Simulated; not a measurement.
Reference: HgO (Pnma), PBEsol+D3BJ, rigid bands (plane waves, PAW, scalar-relativistic); axes and stresses refer to this cell.

```xyz
8
Lattice="6.6047 0.0000 0.0000 0.0000 5.3832 0.0000 0.0000 0.0000 3.4915" Properties=species:S:1:pos:R:3 pbc="T T T"
Hg     4.0549     4.0374     2.6196
Hg     2.5498     1.3458     0.8719
Hg     5.8521     1.3458     0.8738
Hg     0.7525     4.0374     2.6177
O      5.7023     4.0374     0.3151
O      0.9023     1.3458     3.1764
O      4.2047     1.3458     2.0608
O      2.4000     4.0374     1.4307
```

The Seebeck coefficient, p-type 1e19 cm⁻³ is 497 μV/K and the electron conductivity mass comes out as 1.04 mₑ. The band gap comes out as 1.16 eV.

Question: Change: spin-orbit coupling switched on. What happens to Seebeck coefficient, p-type 1e19 cm⁻³, electron conductivity mass, band gap?

Answer: Seebeck coefficient, p-type 1e19 cm⁻³ decreases to 456 μV/K; electron conductivity mass falls to 1.01 mₑ; band gap moves little, to 1.14 eV.

Masses are for dilute carriers at 300 K, harmonic means over directions unless an axis is named. Seebeck coefficients are for the stated density at 300 K, with one relaxation time for all states and whether or not that doping can be reached. Spin-orbit coupling is left out unless a row names it; without it the gap and masses of crystals with these elements can be far off. 

Formula and space group known from diffraction (Crystallography Open Database), not checked to be the room-temperature form: HgO (Pnma). PBEsol with a dispersion correction tends to overbind, so the cell can be several per cent short, in bad cases over ten, which usually narrows a gap: HgO (Pnma).
